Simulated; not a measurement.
Worked calculations on one periodic cell of amorphous zirconia (Zr$_{20}$O$_{40}$): Zr20O40, 60 atoms, volume 766.6 Å³, made by a melt-quench on the CHGNet potential and relaxed with DFT. O atoms were pushed apart under 1.9 Å during the dynamics, to hinder bonds among them. It is a model cell: composition and starting density were chosen by hand, and all elements were melted together. The numbers are results of PBE, scalar-relativistic without spin-orbit coupling (plane waves to 420 eV, PAW), not measurements. Sampling: a 2×2×2 Γ-centred mesh; Fermi-Dirac width 0.02 eV; no spin polarisation. Its volume was relaxed, its shape was free, and it stands at a mean pressure of 0.0 GPa with stress components up to 0.1 GPa; the relaxation ran on the zone centre alone. Its density went from a set 4.91 to 5.34 g/cm³. The cell is small and was quenched far faster than a real film, so it is one sample of the glass.

Total energies at the same level (extrapolated to zero smearing): the glass cell -106470.299 eV at 0.0 GPa; monoclinic ZrO2, relaxed, -21296.1357 eV for 12 atoms.

**Question.** How much energy would crystallisation to that phase release at 0 K?

**Answer.** Per atom: -106470.299/60 − (-21296.1357/12) = -1774.5050 − (-1774.6780) = +0.1730 eV. A formula unit has 3 atoms, so this is 3 × 0.1730 = 0.519 eV, or 50 kJ/mol (1 eV = 96.485 kJ/mol). This is the value for one small, fast-quenched cell, not a bound for real glasses; no measured value is set beside it.

**Question.** Count formal charges (Zr +4, O -2). What does the count lead one to expect at the Fermi level, and what does the calculation give?

**Answer.** 20 × (+4) + 40 × (-2) = 0. The charges balance, so the anion-derived valence states can be full and a gap can open. On this mesh the highest filled and lowest empty level lie 3.38 eV apart, the PBE gap of this cell.
